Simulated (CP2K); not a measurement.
Worked example: self-consistent single point of Li2O (Fm-3m, 3 atoms in the cell) in CP2K.

Level of theory: PBEsol, GPW, DZVP-MOLOPT-SR-GTH basis, GTH-PBE potentials (GTH_POTENTIALS) run with CP2K.

```
Li2O
1.0
    3.22551     0.00000     0.00000
    1.61276     2.79338     0.00000
    1.61276     0.93113     2.63362
Li O
2 1
Cartesian
  4.83827   2.79338   1.97522
  1.61276   0.93113   0.65841
  0.00000   0.00000   0.00000
```

Reference input (self-consistent single point, DFT PBE, GPW, DZVP-MOLOPT-SR-GTH basis, GTH-PBE potentials (GTH_POTENTIALS)): CUTOFF = 450 Ry; REL_CUTOFF = 50 Ry; SMEAR/METHOD = FERMI_DIRAC; ELECTRONIC_TEMPERATURE = 232.09 K; KPOINTS/SCHEME = MONKHORST-PACK 6 6 6; GAMMA_CENTERED = T; XC_FUNCTIONAL = PBE; Li/BASIS_SET = DZVP-MOLOPT-SR-GTH-q3; Li/POTENTIAL = GTH-PBE-q3; O/BASIS_SET = DZVP-MOLOPT-SR-GTH-q6; O/POTENTIAL = GTH-PBE-q6; METHOD = GPW. This run's input differs from it in these lines:

```diff
@@ -43,3 +43,6 @@
     &XC
-      &XC_FUNCTIONAL PBE
+      &XC_FUNCTIONAL
+        &PBE
+          PARAMETRIZATION PBESOL
+        &END PBE
       &END XC_FUNCTIONAL
```

The program printed (abridged):

```
 SCF WAVEFUNCTION OPTIMIZATION

  Step     Update method      Time    Convergence         Total energy    Change
     1 NoMix/Diag. 0.40E+00      -     0.40991027       -31.2620362486 -3.13E+01
     2 Broy./Diag. 0.40E+00      -     0.33455969       -29.6389316190  1.62E+00
     3 Broy./Diag. 0.40E+00      -     0.06007694       -31.2844985315 -1.65E+00
     4 Broy./Diag. 0.40E+00      -     0.04088892       -30.9219078632  3.63E-01
     5 Broy./Diag. 0.40E+00      -     0.00378775       -30.9354913799 -1.36E-02
     6 Broy./Diag. 0.40E+00      -     0.00363173       -30.9372246221 -1.73E-03
     7 Broy./Diag. 0.40E+00      -     0.00016412       -30.9381539938 -9.29E-04
     8 Broy./Diag. 0.40E+00      -     0.00014252       -30.9383036549 -1.50E-04
     9 Broy./Diag. 0.40E+00      -     0.00000198       -30.9381902313  1.13E-04
    10 Broy./Diag. 0.40E+00      -     0.00000325       -30.9381946927 -4.46E-06
    11 Broy./Diag. 0.40E+00      -     0.00000002       -30.9381927241  1.97E-06
  *** SCF run converged in    11 steps ***

  Overlap energy of the core charge distribution:               0.00000000000039
  Self energy of the core charge distribution:                -54.22047270882339
  Core Hamiltonian energy:                                     12.63036165126790
  Hartree energy:                                              17.82525733718362
  Exchange-correlation energy:                                 -7.17333900371690
  Electronic entropic energy:                                  -0.00000000000000
  Fermi energy:                                                 0.19430639260817

  Total energy:                                               -30.93819272408838
  Total energy (extrapolated to T->0):                        -30.93819272408838

   [... lines left out ...]

 STRESS| Analytical stress tensor [bar]
 STRESS|                        x                   y                   z
 STRESS|      x        1.84852355001E+04   2.60850599058E+01   1.84449216184E+01
 STRESS|      y        2.60850599058E+01   1.84551042080E+04   1.05426026586E+01
 STRESS|      z        1.84449216184E+01   1.05426026586E+01   1.84476373283E+04
 STRESS| 1/3 Trace                                             1.84626590121E+04
```

The run converged in 11 iterations. Against the reference run the pressure goes from 4.29 to 1.85 GPa and the gap on the mesh goes from 5.287 to 5.134 eV.

The starting cell comes from a database of computed structures (which also holds hypothetical and non-ambient phases and stackings), without a prior relaxation at this level. Its lattice was rescaled by a random factor within 2.5 % of one. Values carry the incompleteness of an atom-centred basis. The potentials were made for another functional than the one used.

Cost on one core of a shared machine: roughly 40 s.
